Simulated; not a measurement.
Starting structure for Cl on the 1x1 (111) surface of fcc Ag, one in a 1x1 cell, started at the site 'hollow Ag-Ag-Ag over Ag at depth 2.4 Å'.

```
CELL_PARAMETERS angstrom
      2.93338     0.00000     0.00000
     -1.46669     2.54038     0.00000
      0.00000     0.00000    26.50000
ATOMIC_POSITIONS crystal
  Ag 0.33333 0.66667 0.36572
  Ag 0.66667 0.33333 0.45551
  Ag 0.00000 0.00000 0.54449
  Ag 0.33333 0.66667 0.63428
  Cl 0.00000 0.00000 0.70522
```

Computed with PBE (plane waves to 420 eV, PAW).

Slab: 5 atoms, 7.1 Å thick at the start under the adsorbate (thin: gaps and levels are the slab's own); k 12x12x1, smearing 0.1 eV, dipole-corrected; 2 atoms held, the rest relaxed; start symmetry kept, larger cells not searched; no spin, no spin-orbit, no U, no dispersion correction. Held atoms (counted from 1): 1, 2.

Which atoms move most when this structure relaxes, how far, and what energy is gained?

the energy falls by 0.15 eV. At the end it is bonded to 3 Ag. In PBE it is, or lies within 0.03 eV of, the lowest of the starts that converged. Moves over a fifth of the largest (Å, atoms counted from 1):

```csv
atom,Δx,Δy,Δz
Cl5,0.00,0.00,0.27
```

Path of the relaxation:

```tsv
step	E − E_final (eV)	largest force component (eV/Å)
1	0.149	1.288
2	0.030	0.489
3	0.000	0.057
4	0.000	0.009
```
